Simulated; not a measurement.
# Point defect Y_Si in 4H silicon carbide

Computed with PBE, PAW (plane waves to 420 eV). A supercell of 96 sites (3×2×1 repeats of a cell of 16 atoms) was used; the energies come from a 2×2×2 shifted sampling of its zone. Site at the start: the Si(k) site. Finite-size correction: monopole term and site-potential alignment. Dielectric constants: PBE linear response of the host. Host gap at this level: 2.23 eV. A cell of this size leaves errors of a few tenths of an eV. PBE underestimates the host's gap, which shifts levels and can delocalise carriers. Spin–orbit coupling is left out. Each state is the lowest found from its start.

Formation energies E_f are given with the Fermi level at the valence-band maximum. Chemical conditions: C-rich (Δμ(Si) = -0.41 eV, Δμ(Y) = -0.93 eV, bounded by Y5Si3 (P6_3/mcm); only phases computed here count, gases as isolated molecules at 0 K); Si-rich (Δμ(Si) = 0.00 eV, Δμ(Y) = -1.17 eV, bounded by Y5Si3 (P6_3/mcm); only phases computed here count, gases as isolated molecules at 0 K). Reference phases: Si: silicon, Y: hcp Y.

Charges with a result: +1, 0, −1. Others weren't obtained, and one of them could lie lower, also by skipping a charge.

| charge | moment (μB) | largest move off a lattice site (Å) | image correction with alignment (eV) | E_f, C-rich (eV) | E_f, Si-rich (eV) | above the lowest spin state (eV) |
|---|---|---|---|---|---|---|
| +1† | not spin-polarised | 0.45 | 0.35 | – | – | 0.00 |
| +1† | 0.0 | 0.45 | 0.35 | – | – | 0.00 |
| 0 | 1.0 | 0.40 | 0.00 | 4.48 | 5.14 | 0.00 |
| −1 | not spin-polarised | 0.37 | -0.02 | 5.03 | 5.68 | 0.00 |

† Not settled in this cell, so no level is given: charge +1: level within 0.1 eV of a band edge or past it.

Starting moments that weren't kept: charge +1 began with 2 μB and ended with 0.0.

Transition levels above the valence-band maximum: ε(0/−1) = 0.54 eV. On the lower envelope of the bound states, inside the gap: (0/−1) at 0.54 eV.

Flagged in the runs: a doubtful potential alignment, a host whose relaxation on this sampling wasn't shown to rest, a strain field that reaches the edge of the cell.
